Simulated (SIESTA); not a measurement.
A relaxation of cell and atoms of NaMg6Al (P1, 8 atoms in the cell) with SIESTA.

Method of the run: GGA PBEsol, numerical atomic orbitals DZP, PseudoDojo PBEsol standard norm-conserving potentials (rewritten from UPF to PSML) in SIESTA.

```
CELL_PARAMETERS angstrom
      5.11332     0.00000     0.00000
      0.00000     3.19550     5.58166
      0.00000    -3.19550     5.58166
ATOMIC_POSITIONS crystal
  Na 0.49883 0.66208 0.66830
  Mg 0.50416 0.66736 0.16296
  Mg 0.49977 0.16982 0.66740
  Mg 0.99216 0.83686 0.32620
  Mg 0.99640 0.32944 0.84047
  Mg 0.99748 0.33053 0.33147
  Mg 0.00505 0.83572 0.83642
  Al 0.50614 0.16818 0.16676
```

Reference input (self-consistent single point, DFT, GGA PBEsol, numerical atomic orbitals DZP, PseudoDojo PBEsol standard norm-conserving potentials (rewritten from UPF to PSML)): XC.functional = GGA; XC.authors = PBEsol; potentials = PseudoDojo PBEsol standard; PAO.BasisSize = DZP; PAO.EnergyShift = 0.005 Ry; MeshCutoff = 300 Ry; kgrid.MonkhorstPack = 3 3 3; OccupationFunction = MP; OccupationMPOrder = 0; ElectronicTemperature = 1160.45 K; MaxSCFIterations = 150; SCF.Mixer.Method = Pulay. This run's input differs from it in these lines:

```diff
@@ -49,2 +49,7 @@
 Diag.ParallelOverK           true
+MD.TypeOfRun                 Broyden
+MD.Steps                     40
+MD.MaxForceTol               0.02 eV/Ang
+MD.VariableCell              true
+MD.MaxStressTol              0.05 GPa
 WriteForces                  true
```

Log, with long lists cut:

```
        iscf     Eharris(eV)        E_KS(eV)     FreeEng(eV)     dDmax    Ef(eV) dHmax(eV)
   scf:    1   -10956.956012   -10981.439331   -10981.464275  1.056918 -3.668913  3.991936
   scf:    2   -10982.428770   -10981.971398   -10981.996788  0.059806 -3.669017  3.388430
   scf:    3   -10982.511645   -10982.426691   -10982.450560  0.140050 -3.690867  1.615606
   scf:    4   -10982.473389   -10982.460005   -10982.489274  0.051155 -3.731974  0.487557
   scf:    5   -10982.392298   -10982.456488   -10982.485639  0.078682 -3.749543  0.440083
   [... 3 lines left out ...]
   scf:    9   -10982.486430   -10982.486479   -10982.514665  0.000736 -3.739494  0.003375
   scf:   10   -10982.486493   -10982.486487   -10982.514667  0.000355 -3.739531  0.001183
   scf:   11   -10982.486496   -10982.486491   -10982.514667  0.000332 -3.739630  0.000279
   scf:   12   -10982.486488   -10982.486489   -10982.514667  0.000038 -3.739644  0.000144
SCF Convergence by DM+H criterion
max |DM_out - DM_in|         :     0.0000375561
max |H_out - H_in|      (eV) :     0.0001439576
SCF cycle converged after 12 iterations

Using DM_out to compute the final energy and forces

siesta: E_KS(eV) =           -10982.4865

siesta: E_KS - E_eggbox =    -10982.4865

siesta: Atomic forces (eV/Ang):
     1   -0.015602    0.144229    0.100042
   [... lines left out ...]
siesta: Pressure (static):         19.99203498  kBar
siesta: Pressure (total):         19.99203498  kBar
No target stress found, assuming hydrostatic MD.TargetPressure.
Target stress (kBar)
   [... all steps up to the last geometry left out ...]
outcell: Cell volume (Ang**3)        :    192.8682
        iscf     Eharris(eV)        E_KS(eV)     FreeEng(eV)     dDmax    Ef(eV) dHmax(eV)
siesta: Pressure (static):         -0.17549916  kBar
siesta: Pressure (total):         -0.17549916  kBar
outcell: Cell volume (Ang**3)        :    192.8682
siesta: FreeEng =    -10982.607303
   [... lines left out ...]
   2  9.946   1.989   1.320  -0.317   2.014   2.013   2.013   0.298   0.351
              0.265
   3  9.946   1.989   1.321  -0.317   2.014   2.013   2.013   0.297   0.352
   [... 9 lines left out ...]

Species: Al
Atom  Qatom  Qorb
               3s      3s      3py     3pz     3px     3py     3pz     3px
               3Pdxy   3Pdyz   3Pdz2   3Pdxz   3Pdx2-y2
   8  4.104   1.561  -0.086   0.839   1.267   1.286  -0.153  -0.443  -0.418
              0.047   0.048   0.054   0.051   0.052

mulliken: Qtot =       72.000

Mulliken Atomic Populations:
Atom #   charge [q] valence [e]  Species
     1     1.062260    7.937740  Na
     2     0.054457    9.945543  Mg
     3     0.053815    9.946185  Mg
     4     0.049431    9.950569  Mg
     5     0.051076    9.948924  Mg
     6     0.128138    9.871862  Mg
     7    -0.294838   10.294838  Mg
     8    -1.104338    4.104338  Al
 Total    -0.000000
```

The relaxation ended unconverged at its step limit: the largest force was still 0.036 eV/Å, above the threshold of 0.02 eV/Å, though the pressure was already near zero.

The starting cell comes from a database of computed structures (which also holds hypothetical and non-ambient phases and stackings), without a prior relaxation at this level. Its atoms were displaced at random from the sites of space group no. 38. Values carry the incompleteness of an atom-centred basis.

Cost on one core of a shared machine: roughly 9 min.
